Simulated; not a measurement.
Input:

End structure of the (211) surface of diamond in its 1x1 cell, relaxed from an ideal cut (the real face may reconstruct), outermost plane spacing 0.73 Å in the ideal cut:

```
CELL_PARAMETERS angstrom
      2.52547     0.00000     0.00000
      0.00000     6.18611     0.00000
      0.00000     0.00000    27.00000
ATOMIC_POSITIONS crystal
  C  0.50000 0.35652 0.30146
  C  0.50000 0.57350 0.30325
  C  0.00000 0.67995 0.32054
  C  0.00000 0.91446 0.32756
  C  0.50000 0.00227 0.34855
  C  0.50000 0.24833 0.35044
  C  0.00000 0.33327 0.37831
  C  0.00000 0.58118 0.37935
  C  0.50000 0.66718 0.40516
  C  0.50000 0.91658 0.40575
  C  0.00000 0.00026 0.43215
  C  0.00000 0.25006 0.43245
  C  0.50000 0.33334 0.45942
  C  0.50000 0.58315 0.45964
  C  0.00000 0.66674 0.48649
  C  0.00000 0.91655 0.48660
  C  0.50000 0.00012 0.51340
  C  0.50000 0.24992 0.51351
  C  0.00000 0.33352 0.54036
  C  0.00000 0.58332 0.54058
  C  0.50000 0.66660 0.56755
  C  0.50000 0.91641 0.56785
  C  0.00000 0.00009 0.59425
  C  0.00000 0.24948 0.59484
  C  0.50000 0.33549 0.62065
  C  0.50000 0.58340 0.62169
  C  0.00000 0.66834 0.64956
  C  0.00000 0.91440 0.65145
  C  0.50000 0.00221 0.67244
  C  0.50000 0.23671 0.67946
  C  0.00000 0.34316 0.69675
  C  0.00000 0.56015 0.69854
```

Set-up: 32 atoms, 10.9 Å thick at the start; mesh 10x4x1; 0.025 eV smearing; dipole correction on; single point; on the structure that PBE left under its start's symmetry; no spin (no spin-polarised run to compare, though such a face may carry moments), no spin-orbit, no U. The slab shows no gap on its mesh.

Problem. Give the ionisation potential (bulk valence edge below the top vacuum level) at the level the program with r2SCAN, at the PBE geometry.

Solution. 6.91 eV

Problem. What is the computed work function of the top face (r2SCAN, at the PBE geometry)?

Solution. 5.49 eV

Problem. Predict the surface energy (mean of both faces) from r2SCAN, at the PBE geometry.

Solution. 6.43 J/m²
